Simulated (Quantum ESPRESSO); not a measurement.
Troubleshooting Quantum ESPRESSO: a failed run on Gd (P6_3/mmc, 2 atoms in the cell). The aim is a self-consistent single point with DFT, PBE, plane waves, SSSP 1.1.2 efficiency (PBE) pseudopotentials.

Cell that was meant: a = 3.6234 Å, b = 3.6234 Å, c = 5.8716 Å, α = 90.00°, β = 90.00°, γ = 120.00°.

Part of the input:

```fortran
 ecutwfc = 50
 ecutrho = 400
 occupations = 'smearing'
 smearing = 'fermi'
 degauss = 0.0073499
 nspin = 2
 starting_magnetization(1) = 0.389
```

Output, abridged:

```
 %%%%%%%%%%%%%%%%%%%%%%%%%%%%%%%%%%%%%%%%%%%%%%%%%%%%%%%%%%%%%%%%%%%%%%%%%%%%%%
     Error in routine  set_occupations (1):
      smearing fermi unknown
 %%%%%%%%%%%%%%%%%%%%%%%%%%%%%%%%%%%%%%%%%%%%%%%%%%%%%%%%%%%%%%%%%%%%%%%%%%%%%%

     stopping ...
```

Read the log: what does the program object to, and what is the fix?

The fault is a value that the program does not know. The key takes a closed list of words, and names differ between codes. To fix it, use one of the words that the key accepts. The program stopped before any SCF iteration.

The input it was made from differs as follows (other fixes are possible):
```diff
- smearing = 'fermi'
+ smearing = 'cold'
```

With that input, the run starts and converges in 62 iterations, but not to the ground state of ferromagnetic Gd. The input leaves `nbnd` at its default, which gives 22 bands for 36 electrons. All 22 spin-up bands are filled, and this caps the cell's spin moment at 8.00 μB, far too low for two atoms with half-filled 4f shells. The energy, Fermi level and pressure of this run are therefore not usable. For physical results, also raise `nbnd` so that empty bands remain in both spin channels.

On that input: the starting cell comes from a database of computed structures (which also holds hypothetical and non-ambient phases and stackings), without a prior relaxation at this level. Its lattice was rescaled by a random factor within 2.5 % of one. The magnetic order is the one reached from the typed start; others were not searched systematically. With U or open f shells several self-consistent states can exist. The f electrons are in the valence without U or exact exchange, which can misplace them near the Fermi level. Spin-orbit terms, which matter for f shells, are left out.
